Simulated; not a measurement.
wurtzite GaAs, (10-10) cell, strained to InP (GaAs held in this type, which need not be the stable form; held in plane at the lattice of InP): strain +3.89 and +3.41 % in plane, -1.74 % along the normal after relaxing.

```yaml
crystal:
  lattice:
    - [4.20770, 0.00000, 0.00000]
    - [0.00000, 6.90156, 0.00000]
    - [0.00000, 0.00000, 6.89087]
  atoms:
    - { symbol: Ga, position: [0.00000, 0.00200, 0.99906] }
    - { symbol: As, position: [0.00000, 0.37400, 0.00646] }
    - { symbol: Ga, position: [0.50000, 0.50200, 0.16760] }
    - { symbol: As, position: [0.50000, 0.87400, 0.16021] }
    - { symbol: Ga, position: [0.50000, 0.00200, 0.49906] }
    - { symbol: As, position: [0.50000, 0.37400, 0.50646] }
    - { symbol: Ga, position: [0.00000, 0.50200, 0.66760] }
    - { symbol: As, position: [0.00000, 0.87400, 0.66021] }
```

Methods: PBE (plane waves to 420 eV, PAW); HSE06 (plane waves to 420 eV, PAW); HSE06 with spin-orbit coupling (plane waves to 420 eV, PAW). Geometries and values that name no level are of the first. Values not marked SOC have no spin–orbit coupling; PBE gaps are too small against experiment. Its k-point mesh 5×3×3, Fermi–Dirac width 0.01 eV. HSE06 ran on meshes of its own (5×3×3, 4×3×3); its edges and gaps are taken over the mesh and over extra points off it, mostly where PBE has its edges.

All levels ran on one geometry.

```csv
level,mesh,gap (eV),valence edge over the mean potential (eV),conduction edge (eV)
HSE06,5×3×3,0.32,1.11,1.43
HSE06+SOC,4×3×3,0.27,1.17,1.44
```
